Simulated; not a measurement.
**Input and output of a self-consistent single point for MgCu4Sn (F-43m, 6 atoms in the cell) (unnamed code)**

Computed with PBEsol, PAW files made with PBE (plane waves; the unnamed code).

This input was run:

Unnamed-code input:
```yaml
# MgCu4Sn
crystal:
  lattice:
    - [0.000000, 3.450376, 3.450376]
    - [3.450376, 0.000000, 3.450376]
    - [3.450376, 3.450376, 0.000000]
  atoms:
    - { symbol: Mg, position: [0.750000, 0.750000, 0.750000] }
    - { symbol: Cu, position: [0.873500, 0.375500, 0.375500] }
    - { symbol: Cu, position: [0.375500, 0.375500, 0.873500] }
    - { symbol: Cu, position: [0.375500, 0.873500, 0.375500] }
    - { symbol: Cu, position: [0.375500, 0.375500, 0.375500] }
    - { symbol: Sn, position: [0.000000, 0.000000, 0.000000] }
kpoints:
  mp_grid:
    grid: [9, 9, 9]
hamiltonian:
  xc: pbesol
  pseudopotentials:
    paw: { folder: ./paw }
    kind: paw
scf:
  occupations:
    method: fermi_dirac
    width: 0.1 eV
output:
  forces: true
  eigenvalues: true
  stress: true
```

Log, with long lists cut:

```
WARN basis.ecutwfc = 420 eV, the default
WARN dft: RAYON_NUM_THREADS=1 ignored (pool sized by the plan → 1); use --threads N
Pseudopotentials: kind: paw
Pseudopotential: Mg, paw, valence charge 10
Pseudopotential: Cu, paw, valence charge 19
Pseudopotential: Sn, paw, valence charge 14
Crystal: 6 atoms, lattice volume = 82.154 Å³
Basis set: ecut = 420 eV, 1639 PW (Γ), exchange–correlation on 72×72×72 points (8 copies of the dense FFT grid, shifted against one another)
Bands: 60, of which v1, the nominal top of the filled ones, is band 50 counted from 1 (49 counted from 0)
Symmetry: 24 space group operations
Space group: F-43m (ITA 216), of the structure as read, at distance tolerance 4.3e-5 Å
k-points: 35 of 729 (time reversal used)
PAW frozen core: Mg, regenerated for the run's functional, and the local potential with it
PAW frozen core: Cu, regenerated for the run's functional, and the local potential with it
PAW frozen core: Sn, regenerated for the run's functional, and the local potential with it
Initial density: superposition of atomic densities (chi_scale 0.1, normalization cell, long waves kept (reshape's long-wave potential 0.00 eV rms))
Initial wavefunctions: pseudopotential atomic-orbital guess
Eigensolver: davidson
Functional: x = pbesol(κ = 0.804, μ = 0.12345679012345678), c = pbesol(β = 0.046)
SCF iter   1: F=—  HF=-34224.189416 eV  |F-HF|=—  |Δ(HF+E_count)|=         —  Δρ=2.88e-1  dr2=4.43e1  ethr=3.10e-3  ⟨swp⟩=6.5  Hψ=7656  notcnv=0  defer=1
all-band conjugate gradients solve this SCF's bands
preconditioner: auto → Kerker (q_TF=auto, 2.819 Å⁻¹)
SCF iter   2: F=—  HF=-34219.040756 eV  |F-HF|=—  |Δ(HF+E_count)|=    5.15e0  Δρ=8.80e-2  dr2=5.27e0  ethr=3.10e-3  ⟨swp⟩=2.0  Hψ=4279  notcnv=0  defer=61
SCF iter   3: F=—  HF=-34218.102646 eV  |F-HF|=—  |Δ(HF+E_count)|=   9.38e-1  Δρ=4.42e-2  dr2=1.52e0  ethr=3.10e-3  ⟨swp⟩=2.0  Hψ=2662  notcnv=0  defer=76
SCF iter   4: F=—  HF=-34217.862861 eV  |F-HF|=—  |Δ(HF+E_count)|=   2.40e-1  Δρ=8.10e-3  dr2=1.00e-1  ethr=1.52e-3  ⟨swp⟩=2.1  Hψ=2951  notcnv=0  defer=76
SCF iter   5: F=—  HF=-34217.874133 eV  |F-HF|=—  |Δ(HF+E_count)|=   1.13e-2  Δρ=1.55e-3  dr2=3.93e-3  ethr=1.00e-4  ⟨swp⟩=2.0  Hψ=3517  notcnv=0  defer=84
SCF iter   6: F=—  HF=-34217.874305 eV  |F-HF|=—  |Δ(HF+E_count)|=   1.72e-4  Δρ=7.85e-4  dr2=1.25e-3  ethr=3.93e-6  ⟨swp⟩=2.0  Hψ=3631  notcnv=0  defer=84
SCF iter   7: F=—  HF=-34217.873829 eV  |F-HF|=—  |Δ(HF+E_count)|=   4.76e-4  Δρ=3.22e-4  dr2=1.65e-4  ethr=1.25e-6  ⟨swp⟩=2.0  Hψ=3177  notcnv=0  defer=84
SCF iter   8: F=—  HF=-34217.873759 eV  |F-HF|=—  |Δ(HF+E_count)|=   7.01e-5  Δρ=8.56e-5  dr2=9.43e-6  ethr=1.65e-7  ⟨swp⟩=2.0  Hψ=3073  notcnv=0  defer=84
SCF iter   9: F=—  HF=-34217.873776 eV  |F-HF|=—  |Δ(HF+E_count)|=   1.75e-5  Δρ=1.97e-5  dr2=5.39e-7  ethr=9.43e-9  ⟨swp⟩=2.0  Hψ=2874  notcnv=0  defer=84
SCF iter  10: F=-34217.873776 eV  HF=-34217.873776 eV  |F-HF|=8.37e-8  |Δ(HF+E_count)|=   1.88e-7  Δρ=6.21e-6  dr2=6.65e-8  ethr=1.00e-10  ⟨swp⟩=10.8  Hψ=10359  notcnv=0
SCF 1 converged in 10 iterations: F = -34217.873776 eV  dr2 = 6.65e-8
SCF converged after 10 iterations
Free energy (F): -34217.873776 eV
Harris-Foulkes:  -34217.873776 eV  (|F-HF|=8.37e-8)
Internal energy: -34217.835744 eV  (E = F + TS)
E sigma→0 (E₀):  -34217.854760 eV
Entropy (-TS):   -0.038032 eV (-6.339 meV/atom)
Fermi energy:    14.973980 eV
--- Per-component energies (eV) ---
  E_band       = -1873.293131
  E_kinetic    = 1296.435906
  E_local      = -22574.486156  (includes V_loc(G=0)·N_el)
  E_nonlocal   = 3902.189907
  E_hartree    = 9650.202166
  E_xc         = -430.327338
  E_vxc        = -476.802653  (∫ρ·V_xc dr)
  E_paw        = -11698.383846  (= ΣΔE_a)
  E_vpaw       = -3321.040129  (= ΣTr[D̂ρ^β])
  E_aug_tail   = 0.003560  (compensation charges beyond the density's cutoff)
  E_ewald      = -14364.638455
  E_core_change = 1.168512  (= ΣΔE_core)
  E_smearing   = -0.038032  (= −TS)
  E_closure    = -0.000000  (closes the sum)
  Σ components = -34217.873776   (vs F -34217.873776, Δ=0.00e0)
--- Forces (eV/Å), atoms counted from 1 ---
  atom   1  Mg    -0.00000000     0.00000000     0.00000000
  atom   2  Cu    -0.01828904     0.01828904     0.01828904
  atom   3  Cu     0.01828904     0.01828904    -0.01828904
  atom   4  Cu     0.01828904    -0.01828904     0.01828904
  atom   5  Cu    -0.01828904    -0.01828904    -0.01828904
  atom   6  Sn     0.00000000    -0.00000000    -0.00000000
  max |Σ_I F_I| component: 4.05e-17 eV/Å
--- Stress (GPa, compression-positive) ---
        3.491217       0.000000      -0.000000
        0.000000       3.491217       0.000000
       -0.000000       0.000000       3.491217
  P = ⅓ Tr σ = 3.4912 GPa (34.912 kbar)
  The stress holds the Pulay correction. Without it, at fixed plane waves, as pw.x and ABINIT print it: P = 3.4223 GPa
--- Band table (eV; the first three rows and the last of 35) ---
  k-point 0: bands = ["-97.5215", "-97.5034", "-97.5034", "-97.5034", "-60.4346", "-55.1202", "-55.0737", "-55.0737", "-55.0737", "-55.0602", "-55.0602", "-55.0078", "-55.0078", "-55.0078", "-54.9658", "-54.9658", "-54.9658", "-27.3804", "-27.3804", [...]
  k-point 1: bands = ["-97.5211", "-97.5038", "-97.5034", "-97.5034", "-60.4346", "-55.1172", "-55.0727", "-55.0724", "-55.0724", "-55.0595", "-55.0595", "-55.0092", "-55.0092", "-55.0078", "-54.9697", "-54.9664", "-54.9664", "-27.3804", "-27.3804", [...]
  k-point 2: bands = ["-97.5200", "-97.5049", "-97.5034", "-97.5034", "-60.4346", "-55.1096", "-55.0697", "-55.0697", "-55.0692", "-55.0565", "-55.0565", "-55.0134", "-55.0134", "-55.0077", "-54.9809", "-54.9677", "-54.9677", "-27.3805", "-27.3804", [...]
  k-point 34: bands = ["-97.5138", "-97.5112", "-97.5034", "-97.5034", "-60.4346", "-55.0739", "-55.0659", "-55.0598", "-55.0541", "-55.0423", "-55.0411", "-55.0315", "-55.0274", "-55.0192", "-55.0124", "-54.9787", "-54.9763", "-27.3805", [...]
```

The run converged in 10 iterations.

The starting cell comes from a database of computed structures (which also holds hypothetical and non-ambient phases and stackings), without a prior relaxation at this level. Its lattice was rescaled by a random factor within 2.5 % of one. Spin polarisation is off. With a pressure of about 3 GPa the cell is away from its equilibrium volume at this level. The unnamed code's pressure includes its estimate of the finite-basis (Pulay) stress.
